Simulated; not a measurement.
This concerns the formation energy of the neutral V_Si in Si (diamond, Fd-3m). Reaction: 215 Si (diamond) → cell A.

Cell A: a supercell of 216 sites of Si (diamond, Fd-3m) with one empty Si site amid 4 Si; spin state with PBE: net moment 2.0 μB a cell (a spin triplet, not the vacancy's known ground state, a singlet in which the four neighbours pair up by a Jahn-Teller distortion), k-point mesh 1×1×1 (Γ only).
```
CELL_PARAMETERS angstrom
     16.40997     0.00000     0.00000
      0.00000    16.40997     0.00000
      0.00000     0.00000    16.40997
ATOMIC_POSITIONS crystal
  Si 0.99993 0.99994 0.99994
  Si 0.91695 0.74983 0.08315
  Si 0.00016 0.83316 0.16683
  Si 0.91669 0.91640 0.91640
  Si 0.16674 0.99994 0.16673
  Si 0.08347 0.74969 0.91607
  Si 0.16650 0.83316 0.99984
  Si 0.08333 0.91658 0.08333
  Si 0.00016 0.99984 0.33351
  Si 0.91557 0.74943 0.41724
  Si 0.99948 0.83268 0.50019
  Si 0.91673 0.91657 0.25010
  Si 0.16688 0.99926 0.50008
  Si 0.08320 0.74969 0.25060
  Si 0.16702 0.83284 0.33382
  Si 0.08320 0.91607 0.41698
  Si 0.99979 0.99926 0.66659
  Si 0.91565 0.74946 0.74946
  Si 0.99965 0.83284 0.83284
  Si 0.91561 0.91557 0.58333
  Si 0.16650 0.99984 0.83316
  Si 0.08333 0.74961 0.58333
  Si 0.16718 0.83268 0.66648
  Si 0.08347 0.91607 0.74969
  Si 0.00016 0.33351 0.99984
  Si 0.91656 0.08333 0.08333
  Si 0.99993 0.16673 0.16673
  Si 0.91673 0.25010 0.91657
  Si 0.16650 0.33351 0.16683
  Si 0.08333 0.08333 0.91658
  Si 0.16674 0.16673 0.99994
  Si 0.08333 0.25009 0.08333
  Si 0.99965 0.33382 0.33382
  Si 0.91695 0.08352 0.41684
  Si 0.99979 0.16741 0.50008
  Si 0.91669 0.25026 0.25026
  Si 0.16718 0.33398 0.50019
  Si 0.08333 0.08333 0.25009
  Si 0.16650 0.16683 0.33351
  Si 0.08347 0.25060 0.41698
  Si 0.99948 0.33398 0.66648
  Si 0.91695 0.08315 0.74983
  Si 0.00016 0.16683 0.83316
  Si 0.91561 0.25110 0.58333
  Si 0.16702 0.33382 0.83284
  Si 0.08333 0.08333 0.58333
  Si 0.16688 0.16741 0.66659
  Si 0.08320 0.25060 0.74969
  Si 0.99979 0.66659 0.99926
  Si 0.91695 0.41684 0.08352
  Si 0.99979 0.50008 0.16741
  Si 0.91561 0.58333 0.91557
  Si 0.16688 0.66659 0.16741
  Si 0.08320 0.41698 0.91607
  Si 0.16688 0.50008 0.99926
  Si 0.08333 0.58333 0.08333
  Si 0.99948 0.66648 0.33398
  Si 0.91565 0.41720 0.41720
  Si 0.99955 0.50028 0.50028
  Si 0.91561 0.58333 0.25110
  Si 0.16711 0.66638 0.50028
  Si 0.08347 0.41698 0.25060
  Si 0.16718 0.50019 0.33398
  Si 0.08333 0.58333 0.41706
  Si 0.99955 0.66638 0.66638
  Si 0.91557 0.41724 0.74943
  Si 0.99948 0.50019 0.83268
  Si 0.91554 0.58333 0.58333
  Si 0.16718 0.66648 0.83268
  Si 0.08333 0.41706 0.58333
  Si 0.16711 0.50028 0.66638
  Si 0.08333 0.58333 0.74961
  Si 0.33339 0.99992 0.99992
  Si 0.24972 0.74983 0.08352
  Si 0.33326 0.83311 0.16681
  Si 0.24994 0.91657 0.91657
  Si 0.49994 0.99987 0.16680
  Si 0.41643 0.74994 0.91685
  Si 0.49995 0.83321 0.00001
  Si 0.41666 0.91651 0.08346
  Si 0.33326 0.99986 0.33356
  Si 0.25102 0.74946 0.41720
  Si 0.33558 0.83157 0.50032
  Si 0.24997 0.91640 0.25026
  Si 0.50009 0.00000 0.50015
  Si 0.41697 0.74978 0.25028
  Si 0.49997 0.83310 0.33356
  Si 0.41697 0.91639 0.41689
  Si 0.33317 0.00005 0.66660
  Si 0.25110 0.74943 0.74943
  Si 0.33343 0.83321 0.83321
  Si 0.25106 0.91557 0.58333
  Si 0.49995 0.00001 0.83321
  Si 0.42120 0.74679 0.58274
  Si 0.49993 0.83335 0.66695
  Si 0.41643 0.91685 0.74994
  Si 0.33326 0.33356 0.99986
  Si 0.25011 0.08333 0.08333
  Si 0.33339 0.16675 0.16675
  Si 0.24997 0.25026 0.91640
  Si 0.49995 0.33346 0.16666
  Si 0.41666 0.08346 0.91651
  Si 0.49994 0.16680 0.99987
  Si 0.41666 0.25015 0.08321
  Si 0.33343 0.33346 0.33346
  Si 0.24972 0.08315 0.41684
  Si 0.33317 0.16661 0.50007
  Si 0.24994 0.25010 0.25010
  Si 0.49993 0.33331 0.49972
  Si 0.41666 0.08321 0.25015
  Si 0.49995 0.16666 0.33346
  Si 0.41643 0.24982 0.41673
  Si 0.33558 0.33510 0.66635
  Si 0.24972 0.08352 0.74983
  Si 0.33326 0.16681 0.83311
  Si 0.25106 0.25110 0.58333
  Si 0.49997 0.33356 0.83310
  Si 0.41663 0.08333 0.58333
  Si 0.50009 0.16667 0.66652
  Si 0.41697 0.25028 0.74978
  Si 0.33317 0.66660 0.00005
  Si 0.24972 0.41684 0.08315
  Si 0.33317 0.50007 0.16661
  Si 0.25106 0.58333 0.91557
  Si 0.50009 0.66652 0.16667
  Si 0.41697 0.41689 0.91639
  Si 0.50009 0.50015 0.00000
  Si 0.41663 0.58333 0.08333
  Si 0.33558 0.66635 0.33510
  Si 0.25110 0.41724 0.41724
  Si 0.33542 0.50049 0.50049
  Si 0.25106 0.58333 0.25110
  Si 0.51054 0.66140 0.50527
  Si 0.41643 0.41673 0.24982
  Si 0.49993 0.49972 0.33331
  Si 0.42120 0.58393 0.41987
  Si 0.33542 0.66617 0.66617
  Si 0.25102 0.41720 0.74946
  Si 0.33558 0.50032 0.83157
  Si 0.25112 0.58333 0.58333
  Si 0.49993 0.66695 0.83335
  Si 0.42120 0.41987 0.58393
  Si 0.51054 0.50527 0.66140
  Si 0.42120 0.58274 0.74679
  Si 0.66673 0.99987 0.99987
  Si 0.58333 0.74991 0.08333
  Si 0.66672 0.83321 0.16666
  Si 0.58309 0.91649 0.91649
  Si 0.83327 0.99992 0.16675
  Si 0.74970 0.74978 0.91639
  Si 0.83341 0.83311 0.99986
  Si 0.75001 0.91651 0.08321
  Si 0.66672 0.00001 0.33346
  Si 0.58346 0.74936 0.41731
  Si 0.66673 0.83335 0.49972
  Si 0.58358 0.91649 0.25018
  Si 0.83350 0.00005 0.50007
  Si 0.75024 0.74994 0.24982
  Si 0.83324 0.83321 0.33346
  Si 0.75024 0.91685 0.41673
  Si 0.66657 0.00000 0.66652
  Si 0.58321 0.74936 0.74936
  Si 0.66670 0.83310 0.83310
  Si 0.58333 0.91643 0.58333
  Si 0.83341 0.99986 0.83311
  Si 0.74547 0.74679 0.58393
  Si 0.83108 0.83157 0.66635
  Si 0.74970 0.91639 0.74978
  Si 0.66672 0.33346 0.00001
  Si 0.58333 0.08333 0.08333
  Si 0.66673 0.16680 0.16680
  Si 0.58358 0.25018 0.91649
  Si 0.83341 0.33356 0.16681
  Si 0.75001 0.08321 0.91651
  Si 0.83327 0.16675 0.99992
  Si 0.75001 0.25015 0.08346
  Si 0.66670 0.33356 0.33356
  Si 0.58333 0.08333 0.41676
  Si 0.66657 0.16667 0.50015
  Si 0.58309 0.25018 0.25018
  Si 0.83108 0.33510 0.50032
  Si 0.75001 0.08346 0.25015
  Si 0.83341 0.16681 0.33356
  Si 0.74970 0.25028 0.41689
  Si 0.66673 0.33331 0.66695
  Si 0.58333 0.08333 0.74991
  Si 0.66672 0.16666 0.83321
  Si 0.58333 0.25023 0.58333
  Si 0.83324 0.33346 0.83321
  Si 0.75003 0.08333 0.58333
  Si 0.83350 0.16661 0.66660
  Si 0.75024 0.24982 0.74994
  Si 0.66657 0.66652 0.00000
  Si 0.58333 0.41676 0.08333
  Si 0.66657 0.50015 0.16667
  Si 0.58333 0.58333 0.91643
  Si 0.83350 0.66660 0.16661
  Si 0.75024 0.41673 0.91685
  Si 0.83350 0.50007 0.00005
  Si 0.75003 0.58333 0.08333
  Si 0.66673 0.66695 0.33331
  Si 0.58321 0.41731 0.41731
  Si 0.65613 0.50527 0.50527
  Si 0.58333 0.58333 0.25023
  Si 0.83125 0.66617 0.50049
  Si 0.74970 0.41689 0.25028
  Si 0.83108 0.50032 0.33510
  Si 0.74547 0.58274 0.41987
  Si 0.65613 0.66140 0.66140
  Si 0.58346 0.41731 0.74936
  Si 0.66673 0.49972 0.83335
  Si 0.83108 0.66635 0.83157
  Si 0.74547 0.41987 0.58274
  Si 0.83125 0.50049 0.66617
  Si 0.74547 0.58393 0.74679
```

Reference: Si (diamond, Fd-3m), 216 atoms in the cell, the relaxed perfect crystal repeated, atoms not moved again, k-point mesh 1×1×1 on the run's own vectors.

Computed with an electronic-structure code (plane waves, PAW), the program's default PAW set, cutoff 420 eV. The structures are at rest with PBE, within the held lattices. Neutral cells; Fermi-Dirac smearing of at most 0.05 eV in the solids, energies taken to zero width. Larger cells are relaxed from a start prepared with the learned potential CHGNet till forces fall under 0.03 eV/Å, which some starts already meet. A dispersion term (D3(BJ), or D4 for r2SCAN) was computed beside these levels and is taken off wherever the name lacks it. Space groups of crystals are read within 0.01 Å. Static lattices, no vibrational contributions. The structures are the rest points that the relaxations reached, not proven lowest. No search over spin orders was made beyond those shown. No correction for cell size. Mesh and cell size may move defect energies by 0.1 eV or more.

**Question.** What is the computed value (PBE) for this triplet state?

**Answer.** 3.57 eV, for 215 Si (diamond) → cell A in its triplet state.

The program is a first-principles code.
